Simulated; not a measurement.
```
CELL_PARAMETERS angstrom
     -5.96156     5.96247     5.96744
      5.96402    -5.96247     5.96990
      5.96532     5.96623    -5.96744
ATOMIC_POSITIONS crystal
  Ga 0.00500 0.25601 0.75536
  Ga 0.00648 0.50025 0.50301
  In 0.00144 0.74570 0.25224
  Ga 0.25328 0.00223 0.74674
  In 0.99767 0.00359 0.99746
  Ga 0.25346 0.26030 0.50797
  Ga 0.24200 0.49358 0.25292
  Ga 0.49280 0.74564 0.74098
  In 0.24331 0.74109 0.98916
  In 0.50193 0.00407 0.50972
  In 0.50224 0.25371 0.25202
  Ga 0.75017 0.49714 0.74866
  In 0.49395 0.49220 0.99019
  In 0.75232 0.75000 0.50626
  In 0.75650 0.00899 0.25201
  Ga 0.75067 0.24765 0.99630
  As 0.24049 0.48838 0.00566
  As 0.24897 0.75049 0.73502
  As 0.24926 0.01558 0.50938
  As 0.50215 0.23787 0.98822
  As 0.24869 0.25835 0.26320
  As 0.50278 0.50344 0.73912
  As 0.48588 0.73694 0.49604
  As 0.73344 0.99597 0.98150
  As 0.49612 0.99639 0.24981
  As 0.76428 0.26197 0.76265
  As 0.76685 0.49961 0.51301
  As 0.98678 0.74027 0.98877
  As 0.74624 0.74798 0.24821
  As 0.01476 0.01491 0.75069
  As 0.01539 0.26626 0.51755
  As 0.99470 0.48346 0.25017
```

The mixing enthalpy is taken against the end members in the zinc blende type, relaxed in the same cell and mesh.

The numbers are results of PBE (plane waves to 420 eV, PAW), not measurements. Spin–orbit coupling is left out; PBE gaps are too small against experiment. Its k-point mesh 3×3×3, Fermi–Dirac width 0.01 eV.

Question: Give the composition and order of this alloy cell, and its volume, bond lengths, mixing enthalpy and gap.

Answer: A 32-atom cell of (Ga,In)As started in the zinc blende structure, site fractions Ga 0.500, In 0.500, short-range order -0.04 in the first shell of the mixed sites (0 is random, a negative value favours unlike neighbours), space group P1 at the end.
- volume per atom = 26.54 Å³
- As–Ga bonds = 2.513 Å on average, from 2.479 to 2.548 (32)
- As–In bonds = 2.659 Å on average, from 2.631 to 2.694 (32)
- mixing enthalpy per site of the mixed sublattice = 30 meV
- departure of the mean lattice parameter from Vegard's line = under 0.15 %, inside the noise of the relaxations
- PBE gap over the mesh and listed points off it = closed or nearly so
